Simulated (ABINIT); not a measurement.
# Short convergence ladders for Be (P-3m1, 2 atoms in the cell)

```
Be
1.0
    1.13928    -1.97328     0.00000
    1.13928     1.97328     0.00000
    0.00000     0.00000     3.56210
Be
2
Direct
  0.33333   0.66667   0.26404
  0.66667   0.33333   0.75000
```

Base method: PBE, PAW (JTH v2.0 PBE PAW) (plane waves; ABINIT 10.0.3).

Base settings: pseudos = [Be.GGA_PBE-JTH.xml]; ecut = 20 Ha; pawecutdg = 40 Ha; pawxcdev = 0; occopt = 3; tsmear = 0.00367493 Ha; ngkpt = 8 8 4; nshiftk = 1; shiftk = 0 0 0; potentials = JTH v2.0 PBE PAW.

The count of work is k-points × plane waves × bands × iterations; it is no time. Core times come from one kind of shared machine, to one figure; runs under 30 s give none.

**The k-point mesh**

The second cell is the first with its lattice scaled by 0.98.

Only quantities that move along the ladder and can be compared are tabulated.

```tsv
ngkpt	free energy less the last step's (meV/atom)	energy of the compressed cell less the first (meV/atom)	pressure (GPa)	largest difference of a force vector from the last step's (eV/Å)	count of work / last
3 3 2	619.65	36.81	8.10	0.027	0.035
4 4 3	62.00	9.85	-0.47	0.018	0.096
6 6 3	41.27	9.05	-0.85	0.018	0.21
7 7 4	39.76	9.79	-0.61	0.003	0.32
8 8 4	7.46	7.74	-1.27	0.017	0.43
10 10 6	0.00	8.23	-1.11	0.000	1.0
```

Coarsest ngkpt that holds the free energy within 5 meV/atom: not settled: the last two steps still differ by 7.5 meV/atom, over half the tolerance, so the ladder does not show it.

Coarsest ngkpt that holds the forces within 0.02 eV/Å: not settled: the last two steps still differ by 0.017 eV/Å, over half the tolerance, so the ladder does not show it.

Coarsest ngkpt that holds the energy of the compressed cell less the first within 2 meV/atom of the last step, with all finer ones: 4 4 3, at 0.096 of the last step's count of work; the step before is off by 29 meV/atom.

**The k-point mesh at a smearing width of 0.05 eV**

In this ladder: tsmear = 0.00183747 Ha.

The second cell is the first with its lattice scaled by 0.98.

Only quantities that move along the ladder and can be compared are tabulated.

```tsv
ngkpt	free energy less the last step's (meV/atom)	energy of the compressed cell less the first (meV/atom)	pressure (GPa)	largest difference of a force vector from the last step's (eV/Å)	count of work / last	core time / last (rough)
6 6 3	52.78	9.10	-0.84	0.030	0.021	–
8 8 5	7.85	7.50	-1.34	0.005	0.055	0.07
10 10 6	12.06	8.29	-1.09	0.008	0.10	0.2
15 15 8	0.91	7.36	-1.39	0.003	0.31	0.3
22 22 12	0.00	7.42	-1.37	0.000	1.0	1
```

Coarsest ngkpt that holds the forces within 0.01 eV/Å of the last step, with all finer ones: 8 8 5, at 0.055 of the last step's count of work and about 0.07 of the last step's time; the step before is off by 0.030 eV/Å.

Coarsest ngkpt that holds the free energy within 5 meV/atom of the last step, with all finer ones: 15 15 8, at 0.31 of the last step's count of work and about 0.3 of the last step's time; the step before is off by 12 meV/atom.

Coarsest ngkpt that holds the pressure within 0.1 GPa of the last step, with all finer ones: 15 15 8, at 0.31 of the last step's count of work and about 0.3 of the last step's time; the step before is off by 0.28 GPa.

The energy difference between the two cells stays within 1 meV/atom of the last step's from 8 8 5 on, the total only from 15 15 8 on: much of the error is common to both cells and cancels.

**The SCF threshold**

The mesh stays at the base's, so the ladder's end is converged at best in this setting alone.

Only quantities that move along the ladder and can be compared are tabulated.

```csv
toldfe,pressure (GPa),largest difference of a force vector from the last step's (eV/Å),count of work / last,core time / last (rough)
0.0037 Ha,-1.67,0.009,0.27,–
3.7e-05 Ha,-1.27,0.001,0.40,0.4
3.7e-07 Ha,-1.27,0.000,0.47,–
3.7e-09 Ha,-1.27,0.000,0.47,0.4
1e-09 Ha,-1.27,0.000,0.53,0.6
3.7e-14 Ha,-1.27,0.000,1.0,1
```

Coarsest toldfe that holds the pressure within 0.1 GPa of the last step, with all finer ones: 3.7e-05 Ha, at 0.40 of the last step's count of work and about 0.4 of the last step's time; the step before is off by 0.40 GPa.

Coarsest toldfe that holds the forces within 0.005 eV/Å of the last step, with all finer ones: 3.7e-05 Ha, at 0.40 of the last step's count of work and about 0.4 of the last step's time; the step before is off by 0.009 eV/Å.

On the base run: the starting cell has typed, rounded lattice constants, without a prior relaxation at this level. Its lattice was rescaled by up to half a per cent. One atom was moved a little off its site on purpose. Without a gap this mesh is coarse (it stands for a supercell whose shortest vector is 14 Å).
